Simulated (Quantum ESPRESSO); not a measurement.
Input and output of a zone-centre phonon calculation for SnO₂ (P4_2/mnm, 6 atoms in the cell) (Quantum ESPRESSO).

Method of the run: LDA (PZ), GBRV 1.5 ultrasoft (LDA) pseudopotentials (plane waves; Quantum ESPRESSO).

```
SnO2
1.0
    4.76482     0.00000     0.00000
    0.00000     4.76482     0.00000
    0.00000     0.00000     3.20750
Sn O
2 4
Direct
  0.50000   0.50000   0.50000
  0.00000   0.00000   0.00000
  0.19403   0.80597   0.50000
  0.80597   0.19403   0.50000
  0.69403   0.69403   0.00000
  0.30597   0.30597   0.00000
```

Reference input (self-consistent single point, DFT, PBEsol, plane waves, GBRV 1.5 ultrasoft (PBESOL) pseudopotentials): ecutwfc = 40 Ry; ecutrho = 200 Ry; occupations = fixed; potentials = {Sn: sn_pbesol_v1.4.uspp.F.UPF, O: o_pbesol_v1.2.uspp.F.UPF}; K_POINTS = automatic 6 6 8 0 0 0; nbnd = 34; conv_thr = 1e-10 Ry; mixing_beta = 0.4. This run's input differs from it in these lines:

```diff
@@ -24,4 +24,4 @@
 ATOMIC_SPECIES
-Sn   118.7100  sn_pbesol_v1.4.uspp.F.UPF
-O     15.9990  o_pbesol_v1.2.uspp.F.UPF
+Sn   118.7100  sn_lda_v1.4.uspp.F.UPF
+O     15.9990  o_lda_v1.2.uspp.F.UPF
 ATOMIC_POSITIONS angstrom
@@ -34,3 +34,3 @@
 K_POINTS automatic
-6 6 8  0 0 0
+3 3 5  0 0 0
```

Step 2 (ph.x):

```fortran
phonons at the zone centre
&inputph
  prefix = 'pwscf'
  outdir = './work'
  tr2_ph = 1.0d-14
  fildyn = 'dyn.G'
  epsil = .true.
/
0.0 0.0 0.0
```

Step 3 (dynmat.x):

```fortran
&input
  fildyn = 'dyn.G'
  asr = 'crystal'
/
```

Output (repeated stretches shortened):

Output of step 1:

```
     Self-consistent Calculation

     iteration #  1     ecut=    40.00 Ry     beta= 0.40

     total energy              =    -446.79317358 Ry
     estimated scf accuracy    <       1.59378924 Ry

     iteration #  2     ecut=    40.00 Ry     beta= 0.40

     total energy              =    -447.09567264 Ry
     estimated scf accuracy    <       0.14587351 Ry

     iteration #  3     ecut=    40.00 Ry     beta= 0.40

     total energy              =    -447.10273262 Ry
     estimated scf accuracy    <       0.02336151 Ry

   [... 7 blocks of this kind left out ...]

     iteration # 11     ecut=    40.00 Ry     beta= 0.40

     total energy              =    -447.10519526 Ry
     estimated scf accuracy    <          5.8E-10 Ry

     iteration # 12     ecut=    40.00 Ry     beta= 0.40
     End of self-consistent calculation

     highest occupied, lowest unoccupied level (ev):     8.9302    9.8443

!    total energy              =    -447.10519526 Ry
     estimated scf accuracy    <          1.3E-12 Ry

     convergence has been achieved in  12 iterations

     Forces acting on atoms (cartesian axes, Ry/au):

     atom    1 type  1   force =     0.00000000    0.00000000   -0.00000000
     atom    2 type  1   force =     0.00000000    0.00000000   -0.00000000
     atom    3 type  2   force =    -0.00199879    0.00199879    0.00000000
     atom    4 type  2   force =     0.00199879   -0.00199879    0.00000000
     atom    5 type  2   force =    -0.00199879   -0.00199879    0.00000000
     atom    6 type  2   force =     0.00199879    0.00199879    0.00000000

     Total force =     0.005653     Total SCF correction =     0.000000

          total   stress  (Ry/bohr**3)                   (kbar)     P=      -39.66
  -0.00026049   0.00000000   0.00000000          -38.32        0.00        0.00
   0.00000000  -0.00026049   0.00000000            0.00      -38.32        0.00
   0.00000000   0.00000000  -0.00028781            0.00        0.00      -42.34

   JOB DONE.
```

Output of step 2:

```
     Reading xml data from directory:

     ./work/pwscf.save/

     G-vector sticks info
     --------------------
     sticks:   dense  smooth     PW     G-vecs:    dense   smooth      PW
     Sum        1305    1041    293                23459    16841    2689

     Reading collected, re-writing distributed wavefunctions in ./work/

     Number and degeneracy of irreps per q-point
       N         xq(1)         xq(2)         xq(3)   N irreps
       1   0.000000000   0.000000000   0.000000000      13
        1   1   1   1   2   1   1   1   1   2   2   2   2

     Calculation of q =    0.0000000   0.0000000   0.0000000

     phonons at the zone centre

     bravais-lattice index     =            6
     lattice parameter (alat)  =       9.0042  a.u.
   [... lines left out ...]
     Representation     5      2 modes -  To be done

     Representation     6      1 modes -  To be done

     Representation     7      1 modes -  To be done

     Representation     8      1 modes -  To be done

     Representation     9      1 modes -  To be done

     Representation    10      2 modes -  To be done

     Representation    11      2 modes -  To be done

     Representation    12      2 modes -  To be done

     Representation    13      2 modes -  To be done

     Alpha used in Ewald sum =   1.8000
     Electric Fields Calculation

      iter #   1   av.it.:   8.1
      thresh= 1.000E-02 alpha_mix =  0.700 |ddv_scf|^2 =  4.766E-08

      iter #   2   av.it.:  15.2
      thresh= 2.183E-05 alpha_mix =  0.700 |ddv_scf|^2 =  8.204E-08

   [... 4 blocks of this kind left out ...]

      iter #   7   av.it.:  14.7
      thresh= 1.428E-08 alpha_mix =  0.700 |ddv_scf|^2 =  2.374E-15

     End of electric fields calculation
          Dielectric constant in cartesian axis

          (       5.173803868       0.000000000       0.000000000 )
          (       0.000000000       5.173803868       0.000000000 )
          (       0.000000000       0.000000000       5.014673256 )

          Effective charges (d Force / dE) in cartesian axis without acoustic sum rule applied (asr)

           atom    1  Sn    Mean Z*:        4.21128
      Ex  (        4.07869       -0.47969        0.00000 )
      Ey  (       -0.47969        4.07869        0.00000 )
      Ez  (        0.00000        0.00000        4.47646 )
           atom    2  Sn    Mean Z*:        4.21128
      Ex  (        4.07869        0.47969        0.00000 )
      Ey  (        0.47969        4.07869        0.00000 )
      Ez  (        0.00000        0.00000        4.47646 )
           atom    3  O     Mean Z*:       -2.13716
   [... lines left out ...]
     freq (   8-   9) =        273.4  [cm-1]   --> E_u  X_5' M_5'  I
     freq (  10-  10) =        343.5  [cm-1]   --> A_2g X_4  M_4
     freq (  11-  11) =        445.5  [cm-1]   --> A_2u X_4' M_4'  I
     freq (  12-  13) =        451.7  [cm-1]   --> E_g  X_5  M_5   R
     freq (  14-  14) =        543.1  [cm-1]   --> B_1u X_2' M_2'
     freq (  15-  16) =        575.0  [cm-1]   --> E_u  X_5' M_5'  I
     freq (  17-  17) =        604.7  [cm-1]   --> A_1g X_1  M_1   R
     freq (  18-  18) =        730.7  [cm-1]   --> B_2g X_3  M_3   R
   JOB DONE.
```

Output of step 3:

```
     diagonalizing the dynamical matrix ...

 q =      0.00000000     0.00000000     0.00000000
 **************************************************************************
     freq (    1) =      -0.000000 [THz] =      -0.000011 [cm-1]
 (  0.001804   0.000000    -0.005235   0.000000    -0.408211   0.000000   )
 (  0.001804   0.000000    -0.005235   0.000000    -0.408211   0.000000   )
 (  0.001804   0.000000    -0.005235   0.000000    -0.408211   0.000000   )
 (  0.001804   0.000000    -0.005235   0.000000    -0.408211   0.000000   )
 (  0.001804   0.000000    -0.005235   0.000000    -0.408211   0.000000   )
 (  0.001804   0.000000    -0.005235   0.000000    -0.408211   0.000000   )
     freq (    2) =      -0.000000 [THz] =      -0.000003 [cm-1]
   [... lines left out ...]
 ( -0.000000   0.000000    -0.000000   0.000000     0.000000   0.000000   )
 (  0.353553   0.000000    -0.353553   0.000000    -0.000000   0.000000   )
 ( -0.353553   0.000000     0.353553   0.000000     0.000000   0.000000   )
 ( -0.353553   0.000000    -0.353553   0.000000     0.000000   0.000000   )
 (  0.353553   0.000000     0.353553   0.000000    -0.000000   0.000000   )
 **************************************************************************
```

The run converged in 12 iterations. 

Summary of the result:
| Quantity | Value |
|---|---|
| Free energy E − TS | -6083.1761 eV |
| Top of the valence band (on the code's own zero) | 8.93 eV |
| Gap on the k-point mesh | 0.91 eV |
| Pressure | -3.97 GPa |
| Largest force (vector length) | 0.073 eV/Å |
| Zone-centre frequencies (cm⁻¹; negative means imaginary) | 0, 0, 0, 116, 144, 224, 224, 273, 273, 344, 445, 452, 452, 543, 575, 575, 605, 731 |
| ε∞ at this k-point mesh, which may be far from converged in small-gap cells (xx, yy, zz) | 5.17, 5.17, 5.01 |
| Born charges at this mesh (mean of the diagonal, e) | Sn 4.23, Sn 4.23, O -2.12, O -2.12, O -2.12, O -2.12 |

The starting cell comes from a database of computed structures (which also holds hypothetical and non-ambient phases and stackings), without a prior relaxation at this level. With a pressure of about -4 GPa the cell is away from its equilibrium volume at this level. The frequencies listed for the zone centre hold no LO-TO term.
